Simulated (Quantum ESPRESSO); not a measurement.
## Input and output of a self-consistent single point for Ba3Si2Al2 (Immm, 7 atoms in the cell) (Quantum ESPRESSO)

Computed with PBEsol, GBRV 1.5 ultrasoft (PBESOL) pseudopotentials (plane waves; Quantum ESPRESSO 7.5).

Input as run:

```fortran
&CONTROL
 calculation = 'scf'
 prefix = 'scf'
 outdir = './tmp/'
 pseudo_dir = './'
 tprnfor = .true.
 tstress = .true.
/
&SYSTEM
 ibrav = 0
 nat = 7
 ntyp = 3
 ecutwfc = 40
 ecutrho = 200
 occupations = 'smearing'
 smearing = 'fd'
 degauss = 0.0073499
/
&ELECTRONS
 conv_thr = 1.0d-9
/
ATOMIC_SPECIES
Ba   137.3270  ba_pbesol_v1.uspp.F.UPF
Si    28.0850  si_pbesol_v1.uspp.F.UPF
Al    26.9815  al_pbesol_v1.uspp.F.UPF
ATOMIC_POSITIONS {crystal}
Ba    0.000000000    0.500000000    0.500000000
Si    0.633500000    0.633500000    0.000000000
Si    0.366500000    0.366500000    0.000000000
Al    0.564300000    0.064300000    0.500000000
Al    0.435700000    0.935700000    0.500000000
Ba    0.815000000    0.815000000    0.000000000
Ba    0.185000000    0.185000000    0.000000000
K_POINTS {automatic}
5 5 5  0 0 0
CELL_PARAMETERS {angstrom}
  -2.102000000     2.540500000     9.785000000
   2.102000000    -2.540500000     9.785000000
   2.102000000     2.540500000    -9.785000000
```

The program printed (abridged):

```
     Message from routine setup:
     using ibrav=0 with symmetry is DISCOURAGED, use correct ibrav instead
     G-vector sticks info
     --------------------
     sticks:   dense  smooth     PW     G-vecs:    dense   smooth      PW
     Sum        3663    2927    897                67363    48127    8227

     bravais-lattice index     =            0
     lattice parameter (alat)  =      19.5126  a.u.
     unit-cell volume          =    1410.4878 (a.u.)^3
     number of atoms/cell      =            7
     number of atomic types    =            3
     number of electrons       =        44.00
     number of Kohn-Sham states=           26
     kinetic-energy cutoff     =      40.0000  Ry
     charge density cutoff     =     200.0000  Ry
     scf convergence threshold =      1.0E-09
     mixing beta               =       0.7000
     number of iterations used =            8  plain     mixing
     Exchange-correlation= SLA  PW   PSX  PSC
                           (   1   4  10   8   0   0   0)

     crystal axes: (cart. coord. in units of alat)
               a(1) = (  -0.203571   0.246038   0.947641 )
               a(2) = (   0.203571  -0.246038   0.947641 )
               a(3) = (   0.203571   0.246038  -0.947641 )

     reciprocal axes: (cart. coord. in units 2 pi/alat)
               b(1) = (  0.000000  2.032206  0.527626 )
               b(2) = (  2.456146  0.000000  0.527626 )
               b(3) = (  2.456146  2.032206  0.000000 )

     ./ba_pbesol_v1.uspp.F.UPF
     Pseudo is Ultrasoft + core correction, Zval = 10.0
     Using radial grid of  907 points,  7 beta functions with:
     Q(r) pseudized with  6 coefficients,  rinner =    1.700   1.700   1.700
                                                       1.700   1.700   1.700
                                                       1.700

     ./si_pbesol_v1.uspp.F.UPF
     Pseudo is Ultrasoft + core correction, Zval =  4.0
     Using radial grid of  899 points,  6 beta functions with:
     Q(r) pseudized with  8 coefficients,  rinner =    0.900   0.900   0.900
                                                       0.900   0.900

     ./al_pbesol_v1.uspp.F.UPF
     Pseudo is Ultrasoft + core correction, Zval =  3.0
     Using radial grid of  893 points,  3 beta functions with:
     Q(r) pseudized with  8 coefficients,  rinner =    0.900   0.900   0.900
                                                       0.900   0.900

     atomic species   valence    mass     pseudopotential
     Ba               10.00   137.32700     Ba( 1.00)
     Si                4.00    28.08500     Si( 1.00)
     Al                3.00    26.98150     Al( 1.00)

      8 Sym. Ops., with inversion, found

   Cartesian axes

     site n.     atom                  positions (alat units)
         1        Ba     tau(   1) = (   0.2035710   0.0000000   0.0000000  )
         2        Si     tau(   2) = (   0.0000000   0.0000000   1.2006616  )
         3        Si     tau(   3) = (   0.0000000   0.0000000   0.6946211  )
         4        Al     tau(   4) = (  -0.0000000   0.2460381   0.1218667  )
         5        Al     tau(   5) = (   0.2035710  -0.0000000   0.8257747  )
         6        Ba     tau(   6) = (   0.0000000   0.0000000   1.5446554  )
         7        Ba     tau(   7) = (   0.0000000   0.0000000   0.3506273  )

     number of k points=    27  Fermi-Dirac smearing, width (Ry)=  0.0073
                       cart. coord. in units 2pi/alat
        k(    1) = (   0.0000000   0.0000000   0.0000000), wk =   0.0160000
        k(    2) = (   0.4912291   0.4064411   0.0000000), wk =   0.0640000
        k(    3) = (   0.9824583   0.8128822   0.0000000), wk =   0.0640000
   [... 24 lines left out ...]

     Dense  grid:    67363 G-vectors     FFT dimensions: (  90,  90,  90)

     Smooth grid:    48127 G-vectors     FFT dimensions: (  80,  80,  80)

     Initial potential from superposition of free atoms

     starting charge      43.9526, renormalised to      44.0000

     negative rho (up, down):  2.876E-01 0.000E+00

     Self-consistent Calculation

     iteration #  1     ecut=    40.00 Ry     beta= 0.70
     Davidson diagonalization with overlap
     ethr =  1.00E-02,  avg # of iterations =  2.1

     Threshold (ethr) on eigenvalues was too large:
     Diagonalizing with lowered threshold

     Davidson diagonalization with overlap
     ethr =  5.63E-04,  avg # of iterations =  2.0

     negative rho (up, down):  2.709E-01 0.000E+00

     total energy              =    -243.04639275 Ry
     estimated scf accuracy    <       0.27178846 Ry

     iteration #  2     ecut=    40.00 Ry     beta= 0.70
     Davidson diagonalization with overlap
     ethr =  6.18E-04,  avg # of iterations =  4.9

     negative rho (up, down):  2.687E-01 0.000E+00

     total energy              =    -242.66585002 Ry
     estimated scf accuracy    <       3.68759438 Ry

     iteration #  3     ecut=    40.00 Ry     beta= 0.70
     Davidson diagonalization with overlap
     ethr =  6.18E-04,  avg # of iterations =  4.9

     negative rho (up, down):  2.659E-01 0.000E+00

     total energy              =    -243.12859009 Ry
     estimated scf accuracy    <       0.44242516 Ry

   [... 7 blocks of this kind left out ...]

     iteration # 11     ecut=    40.00 Ry     beta= 0.70
     Davidson diagonalization with overlap
     ethr =  1.40E-10,  avg # of iterations =  2.1

     negative rho (up, down):  2.627E-01 0.000E+00

     total energy              =    -243.16534050 Ry
     estimated scf accuracy    <          3.0E-09 Ry

     iteration # 12     ecut=    40.00 Ry     beta= 0.70
     Davidson diagonalization with overlap
     ethr =  6.85E-12,  avg # of iterations =  4.2

     negative rho (up, down):  2.627E-01 0.000E+00

     End of self-consistent calculation

          k = 0.0000 0.0000 0.0000 (  6019 PWs)   bands (ev):

   -20.3268 -20.2564 -19.7875  -5.7563  -5.6916  -5.6634  -5.4150  -5.4066
    -5.2518  -5.0675  -4.9948  -4.8438  -0.6477   0.1173   2.9086   5.2473
     6.2960   6.5384   6.5871   6.7142   6.9478   7.4762   8.0096   8.2048
     9.4346   9.6902

          k = 0.4912 0.4064 0.0000 (  6033 PWs)   bands (ev):

   -20.3026 -20.2564 -19.7753  -5.7743  -5.7665  -5.6714  -5.4795  -5.3993
    -5.3979  -5.1058  -5.0174  -5.0119  -0.1103   0.3738   3.1718   4.7602
     5.2300   5.8973   6.0048   6.5273   7.0998   7.7834   8.1906   8.4656
     8.5882   9.8691

   [... 25 blocks of this kind left out ...]

     the Fermi energy is     7.6699 ev

!    total energy              =    -243.16534050 Ry
     estimated scf accuracy    <          8.8E-10 Ry
     smearing contrib. (-TS)   =      -0.00902020 Ry
     internal energy E=F+TS    =    -243.15632030 Ry

     The total energy is F=E-TS. E is the sum of the following terms:
     one-electron contribution =      -8.39397772 Ry
     hartree contribution      =      21.19370059 Ry
     xc contribution           =     -99.77025327 Ry
     ewald contribution        =    -156.18578990 Ry

     convergence has been achieved in  12 iterations

     negative rho (up, down):  2.627E-01 0.000E+00

     Forces acting on atoms (cartesian axes, Ry/au):

     atom    1 type  1   force =     0.00000000    0.00000000    0.00000000
     atom    2 type  2   force =     0.00000000    0.00000000    0.00161914
     atom    3 type  2   force =     0.00000000    0.00000000   -0.00161914
     atom    4 type  3   force =     0.00000000    0.00000000    0.01533183
     atom    5 type  3   force =     0.00000000   -0.00000000   -0.01533183
     atom    6 type  1   force =     0.00000000    0.00000000   -0.00212186
     atom    7 type  1   force =    -0.00000000    0.00000000    0.00212186

     Total force =     0.022009     Total SCF correction =     0.000076

     negative rho (up, down):  2.627E-01 0.000E+00
          total   stress  (Ry/bohr**3)                   (kbar)     P=        6.59
   0.00008553   0.00000000  -0.00000000           12.58        0.00       -0.00
   0.00000000  -0.00003544   0.00000000            0.00       -5.21        0.00
   0.00000000   0.00000000   0.00008420            0.00        0.00       12.39

   JOB DONE.
```

The run converged in 12 iterations.

The starting cell comes from a database of published, mostly measured structures (it also holds non-ambient and calculated ones), without a prior relaxation at this level.

Cost on one core of a shared machine: roughly 10 min.
